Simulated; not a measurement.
A computed series for Mn3Ir: pressure series

Start from Mn$_{3}$Ir (space group P6_3/mmc, No. 194; a = 5.105 Å, c = 3.997 Å; non-magnetic; a cell from a computed database, its experimental status unchecked).

Cell and atoms are relaxed at each pressure.

Computed with plane-wave PAW DFT at the PBEsol level (unnamed code 420 eV), without spin-orbit coupling.

```csv
P (GPa),V (Å³/atom)
-1.99,11.346
-0.99,11.311
0.30,11.266
0.70,11.253
1.49,11.226
2.99,11.176
5.00,11.112
7.50,11.034
10.00,10.960
```

Fit a third-order Birch–Murnaghan equation of state.

Least squares on P(V) = (3B₀/2)[(V₀/V)^(7/3) − (V₀/V)^(5/3)]·[1 + (3/4)(B₀′ − 4)((V₀/V)^(2/3) − 1)] gives V₀ = 11.28 Å³/atom, B₀ = 328 GPa and B₀′ = 4.8.

Load acts through the strain it causes; cell and atoms are relaxed under it. Whether these cells are dynamically stable was not tested. Competing high-pressure phases were not computed. Only parallel starting moments were tried, and they were not kept as the cell relaxed; antiferromagnetic order was not tried. Real Mn$_{3}$Ir is a cubic antiferromagnet with large Mn moments, so the volumes and bulk modulus here describe a hypothetical non-magnetic hexagonal cell, not the known material. All final runs are without spin polarisation.
